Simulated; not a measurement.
Cell and atoms of amorphous Al26O41H4 on silicon (001): Atoms 1 to 36 are the crystal's; the lateral cell is the crystal's, and c was relaxed. No test for moments was run.

```
Al26H4O41Si36
1.0
    7.73575     0.00000     0.00000
    0.00000     7.73575     0.00000
    0.00000     0.00000    26.14753
Si Al O H
36 26 41 4
Cartesian
  1.46189   0.99744  26.12145
  2.22611   3.93074  25.69706
  6.21541   2.09714   0.71354
  6.02705   5.99521   0.29579
  1.97898   7.38761   1.82992
  2.04648   4.91403   1.71163
  5.90257   0.07191   1.81193
  5.99723   4.18410   1.83370
  0.10612   0.18683   3.18450
  0.20894   4.20964   3.15572
  3.91958   0.26919   3.06902
  3.97059   4.26633   3.06061
  0.17814   2.19619   4.42810
  0.15015   6.07597   4.61562
  3.95310   2.26262   4.38105
  3.99263   6.15055   4.50812
  2.07608   2.17999   5.83212
  2.11541   6.12147   5.95376
  5.94224   2.24800   5.74287
  5.91225   6.15720   5.83751
  2.12831   0.34025   7.34586
  2.09751   4.10338   7.18840
  5.96312   0.33497   7.19133
  5.96256   4.21087   7.08107
  0.11836   0.39816   8.63270
  0.13972   4.29328   8.46709
  4.11714   0.28486   8.68472
  4.08461   4.00198   8.45757
  7.25462   2.42225   9.70030
  0.06980   6.17384   9.97292
  4.89173   2.26133   9.83901
  4.11161   5.89900   9.78318
  2.09643   1.09502  12.03558
  2.16024   5.91112  11.12753
  6.32301   3.24266  11.71473
  5.89561   5.51575  11.26961
  6.38978   1.19318  16.95041
  3.35246   1.45825  14.79852
  3.58378   6.13933  15.64729
  0.16005   1.20609  19.39821
  6.20121   5.49642  17.31698
  4.14957   3.24413  16.93715
  7.00604   6.27001  20.41173
  2.49231   6.96174  20.29526
  5.64092   5.61804  23.11138
  4.61010   1.47579  19.34183
  0.27793   6.19311  24.97492
  1.95525   0.54363  17.32184
  4.45822   6.82282  13.07488
  4.51545   2.75439  23.91656
  2.39668   3.72855  19.18480
  7.00582   0.51082  22.70195
  2.85757   3.86449  13.74627
  4.90760   4.51690  20.08821
  1.67154   1.82743  21.97692
  3.76209   6.07052  25.21092
  7.12238   0.26686  13.57194
  1.00188   3.09615  16.29993
  3.87167   0.38035  22.39651
  7.24417   3.00920  24.41773
  0.40985   6.08778  15.79072
  0.18190   4.61507  13.23940
  3.86022   3.09638  15.14312
  4.11837   7.63711  14.85293
  2.48882   2.24771  25.73343
  1.37330   7.59474  19.01479
  5.63713   2.31262  25.29482
  2.93014   2.06720  13.09589
  1.39058   2.51169  20.25053
  6.20381   0.96025  18.78159
  2.27313   3.72364  17.41016
  0.78847   4.31234  24.77138
  0.60203   0.89419  12.50593
  3.18412   2.14399  22.82566
  6.85977   7.05106  16.68848
  3.08509   5.21737  20.04734
  7.71081   6.27425  14.06424
  5.40227   1.18608  22.98160
  3.55773   4.19128  24.69710
  7.53453   4.56588  16.57564
  5.38618   2.85301  20.72832
  3.72031   5.40310  13.99802
  3.54868   1.05087  17.89741
  2.00507   6.61523  16.37161
  5.60768   0.34164  12.76713
  4.57627   5.14906  16.74509
  4.04737   0.22989  20.53486
  4.16505   3.28234  18.87690
  0.07641   2.03593   0.00896
  1.23486   3.92703  14.60791
  1.82572   4.68498  12.26601
  2.81384   7.27777  12.13970
  7.28189   0.25859  20.95023
  1.85725   1.47756  15.72531
  0.41801   1.78230  17.59505
  1.18247   7.72722  24.87055
  4.16634   6.59204  23.45712
  5.63626   5.59571  21.36741
  2.05388   0.04624  21.88725
  7.11291   6.59099  23.40796
  6.15849   5.40866  19.05297
  5.92886   3.91425  23.48967
  0.24773   1.99005  23.07734
  7.06692   1.15237  14.98356
  5.72210   2.64759  21.61685
  2.24219   1.61313  10.66191
  0.69127   5.53279  20.62365
```

Calculation: PBE, scalar-relativistic without spin-orbit coupling (plane waves to 420 eV, PAW).

The film was packed at random, melted and quenched on the CHGNet potential while the crystal's atoms were held, annealed with the faces free, and all was then relaxed with DFT. O atoms were pushed apart under 1.9 Å during the dynamics, to hinder bonds among them. The hot cell started wider than the set density and was brought back towards it in steps. It is the lowest in DFT energy of 4 quenches. It is a model cell: composition and starting density were chosen by hand. No dispersion term was used.

Cut-offs for bonds: Si-Si 2.60 Å, Si-Al 2.55 Å, Si-O 1.96 Å, Si-H 1.70 Å, Al-Al 2.66 Å, Al-O 2.24 Å, Al-H 1.82 Å, O-O 1.58 Å, O-H 1.16 Å, H-H 0.90 Å. Two cations that share two anions don't count as bonded, nor two that share one unless they lie closer than Si-Si 2.38 Å, Si-Al 2.48 Å, Al-Al 2.59 Å.

### Question
Which bonds join crystal and film, and how many per nm² of interface (two interfaces a cell)?

### Answer
Si-O: 13 (10.9 per nm²), Si-Al: 1 (0.8 per nm²), Si-H: 1 (0.8 per nm²).

### Question
Give the coordination and bond lengths of the film's atoms.

### Answer

The mean coordination of Al by anions comes out as 4.08 (1 with 2, 5 with 3, 11 with 4, 9 with 5); 1 close contacts or bonds to cations besides. The mean coordination of O is 2.93 (5 with 2, 34 with 3, 2 with 4), the mean coordination of H is 1.00 (4 with 1) and the mean Al-O bond is 1.857 Å (spread 0.077 Å, 106 counted). The mean Al-H bond is 1.641 Å (spread 0.026 Å, 2 counted). The bond angle at Al is mean 106.7°, spread 21.7°. The bond angle at O comes out as mean 117.4°, spread 17.4°.

### Question
How many Si atoms have 0, 1, 2, 3 and 4 or more oxygen neighbours?

### Answer
0: 31, 2: 2, 3: 3.
